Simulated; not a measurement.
**Parameter sweep on La₂Se₃ (P-3m1, 5 atoms in the cell)**

Space group P-3m1 (No. 164); a = 4.8565 Å, b = 4.8565 Å, c = 7.5672 Å, α = 90.00°, β = 90.00°, γ = 120.00°

| atom | site | symmetry | x | y | z |
|---|---|---|---|---|---|
| La | 2d | 3m. | 0.3333 | 0.6667 | 0.2467 |
| Se | 1a | -3m. | 0.0000 | 0.0000 | 0.0000 |
| Se | 2d | 3m. | 0.6667 | 0.3333 | 0.3530 |

Base run A: PBE, self-consistent single point.

Its settings: kpoints.mp_grid.grid = 8 8 5; hamiltonian.xc = pbe; hamiltonian.pseudopotentials = {kind: paw} (the program's default PAW files); scf.occupations.method = gaussian; scf.occupations.width = 0.2 eV.

The starting cell was generated: these elements placed on a structure prototype, without a prior relaxation; it need not be a known phase or ordering of this composition. The program's pressure includes its estimate of the finite-basis (Pulay) stress.

Runs:
- B: magnetization.noncollinear: default → true; magnetization.spin_orbit: default → true [PBE with spin-orbit coupling]
- C: hamiltonian.pseudopotentials: {kind: paw} (the program's default PAW files) → {kind: paw_fr}; magnetization.noncollinear: default → true; magnetization.spin_orbit: default → false
- D: hamiltonian.xc: pbe → lda; magnetization.noncollinear: default → true; magnetization.spin_orbit: default → true [LDA (PW92) with spin-orbit coupling]

```
run  pressure (GPa)  largest force (eV/Å)  gap on the mesh (eV)
---  --------------  --------------------  --------------------
A             -0.09                 0.391                 1.929
B             -0.09                 0.392                 1.896
C             -0.09                 0.391                 1.929
D             -4.08                 0.232                 1.785
```

Run D against A: The pressure goes from -0.09 to -4.08 GPa, the largest force goes from 0.391 to 0.232 eV/Å and the gap on the mesh goes from 1.929 to 1.785 eV.

Run B against A: The pressure stays at -0.09 GPa, the largest force hardly changes (0.391 to 0.392 eV/Å) and the gap on the mesh goes from 1.929 to 1.896 eV.

Run C against A: The pressure stays at -0.09 GPa, the largest force stays at 0.391 eV/Å and the gap on the mesh stays at 1.929 eV.

Keys are those of the program.
